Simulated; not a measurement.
Relaxation of the outer planes of the (100) surface of C49 TiSi2 in its 1x1 cell (cut with top plane 4 Si + 2 Ti, bottom plane 4 Si + 2 Ti), outermost plane spacing 1.77 Å in the ideal cut.

These are PBE (plane waves to 420 eV, PAW) values and carry that method's errors.

Set-up: 42 atoms, Si28Ti14, 10.6 Å thick at the start; mesh 11x3x1; 0.1 eV smearing; dipole correction on; all atoms relaxed; symmetry of the start imposed; no spin, no spin-orbit, no U.

| plane | atoms | bulk spacing to the next (Å) | relaxed spacing (Å) | change (%) | rumpling (Å) |
|---|---|---|---|---|---|
| 1 | 4 Si + 2 Ti | 1.774 | 1.766 | -0.5 | 0.26 (Si outermost) |
| 2 | 4 Si + 2 Ti | 1.774 | 1.784 | 0.6 | 0.09 (Si outermost) |
